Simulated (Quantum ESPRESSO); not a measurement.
**Worked example: self-consistent single point of Ti3In (Fm-3m, 4 atoms in the cell) in Quantum ESPRESSO**

Level of theory: PBEsol, GBRV 1.5 ultrasoft (PBESOL) pseudopotentials (plane waves; Quantum ESPRESSO).

This input was run:

```fortran
&control
 calculation = 'scf'
 prefix = 'ti3in'
 outdir = './tmp'
 pseudo_dir = './'
 tprnfor = .true.
 tstress = .true.
/
&system
 ibrav = 0
 nat = 4
 ntyp = 3
 ecutwfc = 50
 ecutrho = 400
 occupations = 'smearing'
 smearing = 'fd'
 degauss = 0.0073499
 nspin = 2
 starting_magnetization(2) = 0.083
/
&electrons
 conv_thr = 1.0d-10
 mixing_beta = 0.4
/
ATOMIC_SPECIES
Ti1   47.8670  ti_pbesol_v1.4.uspp.F.UPF
Ti2   47.8670  ti_pbesol_v1.4.uspp.F.UPF
In   114.8180  in_pbesol_v1.4.uspp.F.UPF
ATOMIC_POSITIONS alat
Ti1   1.060660172    1.060660172    1.060660172
Ti1   0.353553391    0.353553391    0.353553391
Ti2   0.000000000    0.000000000    0.000000000
In    0.707106781    0.707106781    0.707106781
K_POINTS automatic
8 8 8  0 0 0
CELL_PARAMETERS angstrom
   0.000000000     3.321060000     3.321060000
   3.321060000     0.000000000     3.321060000
   3.321060000     3.321060000     0.000000000
```

Log, with long lists cut:

```
     Message from routine setup:
     using ibrav=0 with symmetry is DISCOURAGED, use correct ibrav instead
     G-vector sticks info
     --------------------
     sticks:   dense  smooth     PW     G-vecs:    dense   smooth      PW
     Sum        2173    1069    313                66923    23505    3839

     bravais-lattice index     =            0
     lattice parameter (alat)  =       8.8755  a.u.
     unit-cell volume          =     494.3753 (a.u.)^3
     number of atoms/cell      =            4
     number of atomic types    =            3
     number of electrons       =        49.00
     number of Kohn-Sham states=           30
     kinetic-energy cutoff     =      50.0000  Ry
     charge density cutoff     =     400.0000  Ry
     scf convergence threshold =      1.0E-10
     mixing beta               =       0.4000
     number of iterations used =            8  plain     mixing
     Exchange-correlation= SLA  PW   PSX  PSC
                           (   1   4  10   8   0   0   0)

     crystal axes: (cart. coord. in units of alat)
               a(1) = (   0.000000   0.707107   0.707107 )
               a(2) = (   0.707107   0.000000   0.707107 )
               a(3) = (   0.707107   0.707107   0.000000 )

     reciprocal axes: (cart. coord. in units 2 pi/alat)
               b(1) = ( -0.707107  0.707107  0.707107 )
               b(2) = (  0.707107 -0.707107  0.707107 )
               b(3) = (  0.707107  0.707107 -0.707107 )

     ./ti_pbesol_v1.4.uspp.F.UPF
     Pseudo is Ultrasoft + core correction, Zval = 12.0
     Using radial grid of  851 points,  6 beta functions with:
     Q(r) pseudized with  6 coefficients,  rinner =    1.000   1.000   1.000
                                                       1.000   1.000

     ./ti_pbesol_v1.4.uspp.F.UPF
     Pseudo is Ultrasoft + core correction, Zval = 12.0
     Using radial grid of  851 points,  6 beta functions with:
   [... lines left out ...]
     atomic species   magnetization
     Ti1             0.000
     Ti2             0.083
     In              0.000

     48 Sym. Ops., with inversion, found

   Cartesian axes

     site n.     atom                  positions (alat units)
         1        Ti1    tau(   1) = (   1.0606602   1.0606602   1.0606602  )
         2        Ti1    tau(   2) = (   0.3535534   0.3535534   0.3535534  )
         3        Ti2    tau(   3) = (   0.0000000   0.0000000   0.0000000  )
         4        In     tau(   4) = (   0.7071068   0.7071068   0.7071068  )

     number of k points=    29  Fermi-Dirac smearing, width (Ry)=  0.0073
                       cart. coord. in units 2pi/alat
        k(    1) = (   0.0000000   0.0000000   0.0000000), wk =   0.0019531
        k(    2) = (   0.0883883   0.0883883  -0.0883883), wk =   0.0156250
        k(    3) = (   0.1767767   0.1767767  -0.1767767), wk =   0.0156250
   [... 26 lines left out ...]

     Dense  grid:    66923 G-vectors     FFT dimensions: (  60,  60,  60)

     Smooth grid:    23505 G-vectors     FFT dimensions: (  40,  40,  40)

     Initial potential from superposition of free atoms

     starting charge      44.4999, renormalised to      49.0000

     negative rho (up, down):  1.040E-03 9.843E-04
     Self-consistent Calculation

     iteration #  1     ecut=    50.00 Ry     beta= 0.40
     Davidson diagonalization with overlap
     ethr =  1.00E-02,  avg # of iterations =  4.1

     negative rho (up, down):  1.451E-03 1.726E-03

     total energy              =    -489.57282540 Ry
     estimated scf accuracy    <       5.21598675 Ry

     total magnetization       =     0.61 Bohr mag/cell
     absolute magnetization    =     0.71 Bohr mag/cell

     iteration #  2     ecut=    50.00 Ry     beta= 0.40
     Davidson diagonalization with overlap
     ethr =  1.00E-02,  avg # of iterations =  2.0

     negative rho (up, down):  9.143E-04 1.441E-03

     total energy              =    -490.53614329 Ry
     estimated scf accuracy    <       0.22751376 Ry

     total magnetization       =     0.75 Bohr mag/cell
     absolute magnetization    =     0.82 Bohr mag/cell

     iteration #  3     ecut=    50.00 Ry     beta= 0.40
     Davidson diagonalization with overlap
     ethr =  4.64E-04,  avg # of iterations =  4.1

   [... lines left out ...]
     absolute magnetization    =     1.03 Bohr mag/cell

   [... 21 blocks of this kind left out ...]

     iteration # 25     ecut=    50.00 Ry     beta= 0.40
     Davidson diagonalization with overlap
     ethr =  2.68E-12,  avg # of iterations =  5.6

     negative rho (up, down):  4.081E-04 1.046E-03

     total energy              =    -490.64680724 Ry
     estimated scf accuracy    <          3.7E-09 Ry

     total magnetization       =     1.71 Bohr mag/cell
     absolute magnetization    =     1.78 Bohr mag/cell

     iteration # 26     ecut=    50.00 Ry     beta= 0.40
     Davidson diagonalization with overlap
     ethr =  2.68E-12,  avg # of iterations =  3.9

     negative rho (up, down):  4.081E-04 1.046E-03

     Magnetic moment per site  (integrated on atomic sphere of radius R)
     atom   1 (R=0.253)  charge= 10.4446  magn=  0.2258
     atom   2 (R=0.253)  charge= 10.4446  magn=  0.2258
     atom   3 (R=0.253)  charge= 10.4953  magn=  0.8915
     atom   4 (R=0.253)  charge= 11.2712  magn= -0.0175
     End of self-consistent calculation

 ------ SPIN UP ------------

          k = 0.0000 0.0000 0.0000 (  2891 PWs)   bands (ev):

   -43.5994 -43.5365 -43.4450 -20.0188 -20.0188 -20.0188 -19.9627 -19.9627
   -19.9627 -19.7305 -19.7305 -19.7305  -0.8011  -0.8011  -0.8011  -0.7493
    -0.7493   5.0325  11.2381  11.2381  11.2381  11.6827  11.6827  12.7354
    12.7354  12.7354  15.1763  15.1763  15.1763  15.5276

          k = 0.0884 0.0884-0.0884 (  2930 PWs)   bands (ev):

   -43.5955 -43.5374 -43.4481 -20.0384 -20.0313 -20.0312 -19.9521 -19.9521
   -19.9333 -19.7414 -19.7288 -19.7288  -0.8032  -0.8005  -0.8005  -0.7472
    -0.7472   5.2047  10.9580  11.1575  11.1575  11.8846  11.8846  12.6548
    12.7040  12.7040  14.7787  14.9827  14.9827  15.4916

   [... 27 blocks of this kind left out ...]

 ------ SPIN DOWN ----------

          k = 0.0000 0.0000 0.0000 (  2891 PWs)   bands (ev):

   -43.3815 -43.3507 -42.6936 -19.7753 -19.7753 -19.7753 -19.7214 -19.7214
   -19.7214 -19.0524 -19.0524 -19.0524  -0.8057  -0.8057  -0.8057  -0.7516
    -0.7516   5.1975  11.4555  11.4555  11.4555  11.9054  11.9054  13.4865
    13.4865  13.4865  15.4355  15.4355  15.4355  15.9033

          k = 0.0884 0.0884-0.0884 (  2930 PWs)   bands (ev):

   -43.3798 -43.3516 -42.6943 -19.7824 -19.7755 -19.7755 -19.7231 -19.7231
   -19.7136 -19.0543 -19.0506 -19.0506  -0.8078  -0.8052  -0.8052  -0.7496
    -0.7496   5.3657  11.1809  11.3668  11.3668  12.1167  12.1167  13.3868
    13.4306  13.4306  15.0387  15.2031  15.2031  15.8558

   [... 27 blocks of this kind left out ...]

     the Fermi energy is    13.0546 ev

!    total energy              =    -490.64680724 Ry
     estimated scf accuracy    <          1.4E-11 Ry
     smearing contrib. (-TS)   =      -0.01351640 Ry
     internal energy E=F+TS    =    -490.63329084 Ry

     The total energy is F=E-TS. E is the sum of the following terms:
     one-electron contribution =    -150.96979745 Ry
     hartree contribution      =      99.74079739 Ry
     xc contribution           =     -91.11406229 Ry
     ewald contribution        =    -348.29022849 Ry

     total magnetization       =     1.71 Bohr mag/cell
     absolute magnetization    =     1.78 Bohr mag/cell

     convergence has been achieved in  26 iterations

     negative rho (up, down):  4.081E-04 1.046E-03

     Forces acting on atoms (cartesian axes, Ry/au):

     atom    1 type  1   force =     0.00000000   -0.00000000    0.00000000
   [... zero for the other atoms too ...]

     Total force =     0.000000     Total SCF correction =     0.000000

     negative rho (up, down):  4.081E-04 1.046E-03
          total   stress  (Ry/bohr**3)                   (kbar)     P=      -46.65
  -0.00031711   0.00000000   0.00000000          -46.65        0.00        0.00
   0.00000000  -0.00031711   0.00000000            0.00      -46.65        0.00
   0.00000000   0.00000000  -0.00031711            0.00        0.00      -46.65

   JOB DONE.
```

The run converged in 26 iterations.

The starting cell comes from a database of computed structures (which also holds hypothetical and non-ambient phases and stackings), without a prior relaxation at this level. Only Ti2 was given a starting moment, but all three Ti atoms end with moments, parallel to each other. An antiparallel order of the Ti1 and Ti2 sites was not tried, so this need not be the magnetic ground state. With a pressure of about -5 GPa the cell is away from its equilibrium volume at this level.

Cost on one core of a shared machine: roughly 4 min.
